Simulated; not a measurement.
# Hf, response to strain

Start from Hf in the hcp (Mg type) structure (space group P6_3/mmc, No. 194; a = 3.198 Å, c = 5.049 Å; relaxed with 0.1 eV smearing). Axes: x lies along a and z along c of the hexagonal cell.

Strains are applied to the cell and any free atomic positions relax; under biaxial strain the out-of-plane vector relaxes too.

Level of theory: r2SCAN, no spin-orbit coupling.

Candidates:
(a) biaxial strain +1.50 %, plane normal [001], relaxed out of plane
(b) biaxial strain +2.00 %, plane normal [001], relaxed out of plane
(c) biaxial strain +1.00 %, plane normal [001], relaxed out of plane
(d) biaxial strain +0.50 %, plane normal [001], relaxed out of plane
(e) biaxial strain +2.50 %, plane normal [001], relaxed out of plane

Notes on the quantities. in-plane stress: mean in-plane stress (compression positive).

### Question
Order them by in-plane stress, lowest first.

### Answer
(e) biaxial strain +2.50 %, plane normal [001], relaxed out of plane (-5.1 GPa), (b) biaxial strain +2.00 %, plane normal [001], relaxed out of plane (-4.2 GPa), (a) biaxial strain +1.50 %, plane normal [001], relaxed out of plane (-3.2 GPa), (c) biaxial strain +1.00 %, plane normal [001], relaxed out of plane (-2.2 GPa), (d) biaxial strain +0.50 %, plane normal [001], relaxed out of plane (-1.1 GPa)

Whether these cells are dynamically stable was not tested. All final runs are without spin polarisation.
